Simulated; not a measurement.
## A computed series for ZrN: response to strain

Base system: ZrN in the rock salt structure (space group Fm-3m, No. 225; a = 4.5531 Å; relaxed with 0.1 eV smearing). Axes: x, y, z lie along the cube axes.

Strains are applied to the cell and any free atomic positions relax.

Computed with PBEsol (plane waves to 420 eV, PAW, scalar-relativistic without spin-orbit coupling), earlier PAW set.

Candidates:
(a) uniaxial strain ε_xx = +0.51 %
(b) strain tensor (xx, yy, zz, yz, xz, xy) = (−0.52, +0.13, +2.65, +0.27, +1.48, +0.25) %
(c) uniaxial strain ε_zz = +4.32 %

Notes on the quantities. energy relative to the base: free energy F.

Order them by energy relative to the base, highest first.

(c) uniaxial strain ε_zz = +4.32 % (+34 meV/atom), (b) strain tensor (xx, yy, zz, yz, xz, xy) = (−0.52, +0.13, +2.65, +0.27, +1.48, +0.25) % (+17 meV/atom), (a) uniaxial strain ε_xx = +0.51 % (+0.5 meV/atom)

No phonon test of stability was made. The final runs are not spin-polarised. An odd electron count without spin: ZrN.

The program is a quantum-chemistry and plane-wave code.
